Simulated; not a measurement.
Start from KNbO$_{3}$ in the cubic perovskite structure (space group Pm-3m, No. 221; a = 3.9962 Å). Axes: x, y, z lie along the cube axes.

Now apply this change: tensile biaxial strain of 1.98 % in the plane normal to [001], as in epitaxy on a mismatched substrate; the out-of-plane cell vector and the atoms relax.

Computed with plane-wave PAW DFT at the r2SCAN level (unnamed code 500 eV), scalar-relativistic without spin-orbit coupling.

Q: Give the band edges at the high-symmetry points of the new zone, measured from its valence-band maximum.

A: 
| point | valence edge (eV) | conduction edge (eV) |
|---|---|---|
| Γ | -0.70 | 1.82 |
| X | -0.90 | 1.94 |
| M | -0.04 | 4.25 |
| Z | -0.87 | 1.94 |
| R | -0.09 | 4.27 |
| A | 0.00 | 5.36 |

The gap is 1.82 eV, indirect, A → Γ.

No phonon test of stability was made. Many cubic perovskites are stable only at high temperature; tilts and polar distortions were not tested. This is not the structure that KNbO3 has at room temperature and ambient pressure. Labels are those of the standard path for the cell's own space group.
